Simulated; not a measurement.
Consider a 16-atom cell of Hg(S,Se) started in the zinc blende structure, site fractions S 0.875, Se 0.125, short-range order -0.14 among the nearest mixed sites of the first mixed sublattice (0 is random, a negative value favours unlike neighbours), space group F-43m at the end, an ordered arrangement that its symmetry holds. Its start:

```
Hg8S7Se
1.0
    0.00000     6.03796     6.03796
    6.03796     0.00000     6.03796
    6.03796     6.03796     0.00000
Hg S Se
8 7 1
Direct
  0.00021   0.00021   0.00021
  0.00021   0.00021   0.49936
  0.00021   0.49936   0.00021
  0.00870   0.49710   0.49710
  0.49936   0.00021   0.00021
  0.49710   0.00870   0.49710
  0.49710   0.49710   0.00870
  0.49710   0.49710   0.49710
  0.12500   0.12500   0.12500
  0.12381   0.12381   0.62619
  0.12381   0.62619   0.12381
  0.12381   0.62619   0.62619
  0.62619   0.12381   0.12381
  0.62619   0.12381   0.62619
  0.62619   0.62619   0.12381
  0.62500   0.62500   0.62500
```

The mixing enthalpy is taken against the end members in the zinc blende type (which need not be the stable form of HgS), relaxed in the same cell and mesh.

All values below come from PBE (plane waves to 420 eV, PAW). Spin–orbit coupling is left out; with elements this heavy it can move edges by tenths of an eV. Its k-point mesh 4×4×4, Fermi–Dirac width 0.01 eV.

```json
[
 {"end member": "HgS", "weight": "0.875", "volume per atom (Å³)": "26.83", "PBE gap (eV)": "0.00"},
 {"end member": "HgSe", "weight": "0.125", "volume per atom (Å³)": "30.67", "PBE gap (eV)": "0.00"}
]
```

Q: Predict the alloy's volume, bond lengths, mixing enthalpy and gap.

A: volume per atom: 27.30 Å³
Hg–S bonds (within 1.22 times the sum of covalent radii): 2.598 Å on average, from 2.589 to 2.606 (28)
Hg–Se bonds (within 1.22 times the sum of covalent radii): 2.676 Å on average, from 2.676 to 2.676 (4)
mixing enthalpy per site of the mixed sublattice: 6 meV
departure of the mean lattice parameter from Vegard's line: under 0.15 %, inside the noise of the relaxations
PBE gap over the mesh and listed points off it: closed or nearly so
